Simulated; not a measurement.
A computed series for MgS: response to strain

Consider MgS in the rock salt structure (space group Fm-3m, No. 225; a = 5.182 Å). Axes: x, y, z lie along the cube axes.

Strains are applied to the cell and any free atomic positions relax; under biaxial strain the out-of-plane vector relaxes too.

Level of theory: PBEsol (PAW; 420 eV plane waves; no spin-orbit coupling).

| variant | volume per atom | space group | band gap | electron mass | gap character |
|---|---|---|---|---|---|
| base | 17.40 Å³ | Fm-3m (No. 225) | 2.73 eV | 0.53 mₑ along k, 0.29 mₑ across (at X) | indirect, Γ → X |
| biaxial strain −4.53 %, plane normal [001], relaxed out of plane | 16.27 Å³ | I4/mmm (No. 139) | ? | ? | indirect, Γ → X |
| biaxial strain +2.37 %, plane normal [110], relaxed out of plane | 18.01 Å³ | Immm (No. 71) | 2.49 eV | 0.51 mₑ along k, 0.29 mₑ across (at T) | indirect, Γ → T |
| isotropic strain −0.69 % | 17.04 Å³ | Fm-3m (No. 225) | 2.77 eV | ? | indirect, Γ → X |
| uniaxial strain ε_yy = −4.26 % | 16.65 Å³ | I4/mmm (No. 139) | 2.61 eV | ? | indirect, Γ → M |

**Question.** What belongs in the blanks?

**Answer.** 
- biaxial strain −4.53 %, plane normal [001], relaxed out of plane, band gap: 2.59 eV
- biaxial strain −4.53 %, plane normal [001], relaxed out of plane, electron mass: 0.50 mₑ along k, 0.31 mₑ across (at X)
- isotropic strain −0.69 %, electron mass: 0.55 mₑ along k, 0.30 mₑ across (at X)
- uniaxial strain ε_yy = −4.26 %, electron mass: 0.49 mₑ along k, 0.31 mₑ across (at M)

A biaxial case was relaxed in a doubled cell and then solved in the primitive one. Effective masses come from finite differences of ±0.01 Å⁻¹. Along k means along the line from Γ to the band edge. Stability against distortions was not tested. The base started in P3_121 and relaxed to Fm-3m at this level. k-point labels follow each cell's own Brillouin zone.
